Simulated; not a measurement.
Base system: BaTe in the rock salt structure (space group Fm-3m, No. 225; a = 6.941 Å).

It is then changed as follows: every lattice vector is stretched by 2.56 %, atoms relaxed at fixed cell.

Levels (PAW): PBEsol (420 eV, scalar-relativistic without spin-orbit coupling); PBEsol+SOC (420 eV, spin-orbit coupling included).

The geometry is relaxed with PBEsol.

| Quantity | Value |
|---|---|
| PBEsol lowest conduction level above the VBM at special points | X 1.61 eV; U 2.58 eV; K 2.58 eV; Γ 2.63 eV |
| PBEsol electron mass | 1.3 mₑ along k, 0.28 mₑ across (at X) |

With PBEsol+SOC at the same geometry, the lowest conduction level above the VBM at special points becomes X 1.35 eV; U 2.31 eV; K 2.31 eV; Γ 2.36 eV (PBEsol: X 1.61 eV; U 2.58 eV; K 2.58 eV; Γ 2.63 eV); the electron mass is still 1.3 mₑ along k, 0.28 mₑ across (at X); the hole mass (degenerate bands, along [100]) is 0.20, 1.2 mₑ (at Γ). The threefold valence maximum splits by Δso ≈ 0.85 eV.

Single points use the geometry relaxed with PBEsol. The spin-orbit shifts are approximate. Spin-orbit coupling, missing from the scalar runs, can matter with Te. The levels and masses belong to the bands next to the band gap. The cells carry an imposed strain or load. Masses are band curvatures over ±0.01 Å⁻¹ around the edge. Along k means along the line from Γ to the band edge. Whether these cells are dynamically stable was not tested.
